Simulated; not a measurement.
A set of related cells and their band gap.

Cell A: C (C2/c), 8 atoms in the cell; this is a structure built by hand that this text hasn't matched to a measured one, k-point mesh 12×12×12 on the run's own vectors.
```
C
1.0
    2.72763     0.00000    -3.58938
    4.63021     0.00000    -0.51879
    2.31510    -5.48252    -0.25940
C
8
Direct
  0.44803   0.73654   0.08977
  0.55197   0.26346   0.91023
  0.05197   0.17369   0.08977
  0.94803   0.82631   0.91023
  0.87653   0.56486   0.13614
  0.12347   0.43514   0.86386
  0.62347   0.29900   0.13614
  0.37653   0.70100   0.86386
```

Cell B: C (Ibam), 6 atoms in the cell; this is a structure built by hand that this text hasn't matched to a measured one, k-point mesh 16×16×16 on the run's own vectors.
```
C
1.0
    0.00000    -2.66364     0.00000
   -3.62869    -1.33182     0.05341
   -0.68028    -1.33182    -3.56477
C
6
Direct
  0.34471   0.32987   0.32987
  0.65529   0.67013   0.67013
  0.00446   0.17013   0.17013
  0.99554   0.82987   0.82987
  0.00000   0.25000   0.75000
  0.00000   0.75000   0.25000
```

Cell C: C (P4₃2₁2), 12 atoms in the cell; this is a structure built by hand that this text hasn't matched to a measured one, k-point mesh 10×10×8 on the run's own vectors.
```
C
1.0
    3.80188     0.00000     0.00000
    0.00000     3.80188     0.00000
    0.00000     0.00000     4.68089
C
12
Direct
  0.92431   0.07569   0.25000
  0.42431   0.42431   0.00000
  0.07569   0.92431   0.75000
  0.57569   0.57569   0.50000
  0.37913   0.83332   0.96641
  0.66668   0.87913   0.71641
  0.62087   0.16668   0.46641
  0.33332   0.12087   0.21641
  0.87913   0.66668   0.28359
  0.16668   0.62087   0.53359
  0.12087   0.33332   0.78359
  0.83332   0.37913   0.03359
```

Cell D: C (Pm-3n), 46 atoms in the cell; this is a structure built by hand that this text hasn't matched to a measured one, k-point mesh 5×5×5 on the run's own vectors.
```yaml
crystal:
  lattice:
    - [6.69746, 0.00000, 0.00000]
    - [0.00000, 6.69746, 0.00000]
    - [0.00000, 0.00000, 6.69746]
  atoms:
    - { symbol: C, position: [0.25000, 0.00000, 0.50000] }
    - { symbol: C, position: [0.75000, 0.00000, 0.50000] }
    - { symbol: C, position: [0.50000, 0.25000, 0.00000] }
    - { symbol: C, position: [0.50000, 0.75000, 0.00000] }
    - { symbol: C, position: [0.00000, 0.50000, 0.25000] }
    - { symbol: C, position: [0.00000, 0.50000, 0.75000] }
    - { symbol: C, position: [0.18449, 0.18449, 0.18449] }
    - { symbol: C, position: [0.81551, 0.81551, 0.18449] }
    - { symbol: C, position: [0.81551, 0.18449, 0.81551] }
    - { symbol: C, position: [0.18449, 0.81551, 0.81551] }
    - { symbol: C, position: [0.68449, 0.68449, 0.31551] }
    - { symbol: C, position: [0.31551, 0.31551, 0.31551] }
    - { symbol: C, position: [0.68449, 0.31551, 0.68449] }
    - { symbol: C, position: [0.31551, 0.68449, 0.68449] }
    - { symbol: C, position: [0.81551, 0.81551, 0.81551] }
    - { symbol: C, position: [0.18449, 0.18449, 0.81551] }
    - { symbol: C, position: [0.18449, 0.81551, 0.18449] }
    - { symbol: C, position: [0.81551, 0.18449, 0.18449] }
    - { symbol: C, position: [0.31551, 0.31551, 0.68449] }
    - { symbol: C, position: [0.68449, 0.68449, 0.68449] }
    - { symbol: C, position: [0.31551, 0.68449, 0.31551] }
    - { symbol: C, position: [0.68449, 0.31551, 0.31551] }
    - { symbol: C, position: [0.00000, 0.30557, 0.11876] }
    - { symbol: C, position: [0.00000, 0.69443, 0.11876] }
    - { symbol: C, position: [0.00000, 0.30557, 0.88124] }
    - { symbol: C, position: [0.00000, 0.69443, 0.88124] }
    - { symbol: C, position: [0.11876, 0.00000, 0.30557] }
    - { symbol: C, position: [0.11876, 0.00000, 0.69443] }
    - { symbol: C, position: [0.88124, 0.00000, 0.30557] }
    - { symbol: C, position: [0.88124, 0.00000, 0.69443] }
    - { symbol: C, position: [0.30557, 0.11876, 0.00000] }
    - { symbol: C, position: [0.69443, 0.11876, 0.00000] }
    - { symbol: C, position: [0.30557, 0.88124, 0.00000] }
    - { symbol: C, position: [0.69443, 0.88124, 0.00000] }
    - { symbol: C, position: [0.80557, 0.50000, 0.38124] }
    - { symbol: C, position: [0.19443, 0.50000, 0.38124] }
    - { symbol: C, position: [0.80557, 0.50000, 0.61876] }
    - { symbol: C, position: [0.19443, 0.50000, 0.61876] }
    - { symbol: C, position: [0.50000, 0.61876, 0.19443] }
    - { symbol: C, position: [0.50000, 0.61876, 0.80557] }
    - { symbol: C, position: [0.50000, 0.38124, 0.19443] }
    - { symbol: C, position: [0.50000, 0.38124, 0.80557] }
    - { symbol: C, position: [0.61876, 0.80557, 0.50000] }
    - { symbol: C, position: [0.61876, 0.19443, 0.50000] }
    - { symbol: C, position: [0.38124, 0.80557, 0.50000] }
    - { symbol: C, position: [0.38124, 0.19443, 0.50000] }
```

Computed with an electronic-structure code (plane waves, PAW), the program's default PAW set, cutoff 420 eV, 500 eV for r2SCAN. The structures are at rest with PBE; other levels are single points on them. Neutral cells; Fermi-Dirac smearing of at most 0.05 eV in the solids, energies taken to zero width. The lattices are those relaxed with PBE, so at other levels the solids can be strained, which adds to the spread. Larger cells are relaxed from a start prepared with the learned potential CHGNet, on a coarser mesh till forces fall under 0.03 eV/Å, which some starts already meet. The structures are the rest points that the relaxations reached, not proven lowest. A dispersion term ran beside these levels; it doesn't touch the electrons. The relaxations ran without one. Cell A is a stack of separate sheets, which plain PBE barely binds, so its sheet spacing is unreliable and its gap could shift with it. Gaps are highest filled to lowest empty Kohn-Sham level on the run's k-point mesh, states of defects and surfaces included; edges off the mesh make the true gap smaller, and under 0.08 eV counts as none.

### Question
Give the band gap (eV) at the level PBE, cell by cell.

### Answer
| cell | PBE |
|---|---|
| A | 0.49 (indirect) |
| B | 2.87 (direct) |
| C | 4.97 (indirect) |
| D | 3.91 |

With PBE the value is lowest for A and highest for C.

### Question
And at the other levels?

### Answer
```
cell           r2SCAN
----  ---------------
A     0.63 (indirect)
B       3.13 (direct)
C     5.36 (indirect)
D                4.12
```

With r2SCAN the value is lowest for A and highest for C.

The program is a quantum-chemistry and plane-wave code.
